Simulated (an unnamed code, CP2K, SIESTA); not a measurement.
Code comparison for TiO₂ (P1, 6 atoms in the cell)

Self-consistent single point.

```xyz
6
Lattice="-1.8913 1.8913 4.8075 1.8913 -1.8913 4.8075 1.8913 1.8913 -4.8075" Properties=species:S:1:pos:R:3 pbc="T T T"
Ti    -0.1173     0.0014     0.0302
Ti     0.0033     1.8522     2.4299
O      0.1073     1.9575     4.3579
O      0.0185    -0.0230     2.0202
O      0.0164     0.0755     7.5639
O     -0.0281     1.8102     0.4242
```

All programs got the same cell, k-point mesh and kind of occupations (some realise fixed ones as a very narrow smearing) (in the unnamed code's words: kpoints.mp_grid.grid = 5 5 6; scf.occupations.method = fixed); potentials, basis and cutoffs are each program's usual ones.

```json
[
 {"code": "SIESTA", "model": "LDA PW92, numerical atomic orbitals DZP, PseudoDojo LDA standard norm-conserving potentials (rewritten from UPF to PSML)", "pressure (GPa)": "-1.91", "largest force (eV/Å)": "2.719", "gap on the mesh (eV)": "1.948", "k-points": "78", "cutoff": "grid 350 Ry"},
 {"code": "CP2K", "model": "LDA (Pade form), GPW, DZVP-MOLOPT-SR-GTH basis, GTH-PADE potentials (GTH_POTENTIALS)", "pressure (GPa)": "-4.39", "largest force (eV/Å)": "2.616", "gap on the mesh (eV)": "2.029", "k-points": "150", "cutoff": "grid 600 Ry"},
 {"code": "unnamed code", "model": "LDA (PW92), PAW files made with PBE", "pressure (GPa)": "-4.98", "largest force (eV/Å)": "2.516", "gap on the mesh (eV)": "2.107", "k-points": "76", "cutoff": "default"}
]
```

Size of the force on each atom (eV/Å): Sizes of forces hide their directions.

```json
[
 {"code": "SIESTA", "Ti1": "1.947", "Ti2": "0.848", "O3": "2.719", "O4": "0.372", "O5": "0.981", "O6": "1.245"},
 {"code": "CP2K", "Ti1": "1.884", "Ti2": "0.836", "O3": "2.616", "O4": "0.468", "O5": "1.065", "O6": "1.226"},
 {"code": "unnamed code", "Ti1": "1.803", "Ti2": "0.831", "O3": "2.516", "O4": "0.447", "O5": "1.049", "O6": "1.191"}
]
```

Gaps are read on the mesh.

The spread over the programs that give each value: pressure within 3.07 GPa; largest force within 0.203 eV/Å; gap on the mesh within 0.159 eV.

The starting cell comes from a database of computed structures (which also holds hypothetical and non-ambient phases and stackings), without a prior relaxation at this level. Its atoms were displaced at random from the sites of space group no. 141. On the unnamed code's run: In the base run, with a pressure of about -4 GPa the cell is away from its equilibrium volume at this level. In the base run, forces exceed 1 eV/Å.

Q: Why do the programs differ, and what cannot be compared?

A: Differences of this kind can come from the potentials, where these differ, and from what each basis and cutoff leave unconverged. The zero of total energies and Fermi levels follows the potentials and each program's conventions, so they are not compared here. SIESTA and CP2K use small atom-centred bases, whose incompleteness enters pressures, forces and empty levels differently from a plane-wave cutoff. The unnamed code's pressure is given at a fixed set of plane waves, as the other plane-wave codes print theirs; with its correction for the finite basis it is -4.40 GPa (the shift of 0.58 GPa shows how far the cutoff is from converged). The programs reduce the same mesh by symmetry to different extents, which changes the work and not the result.

Left out of this page: Quantum ESPRESSO, ABINIT, GPAW and FLEUR (stopped by limits of time or memory).

The unnamed code is a program for electronic structure.

Keys are those of the unnamed code.
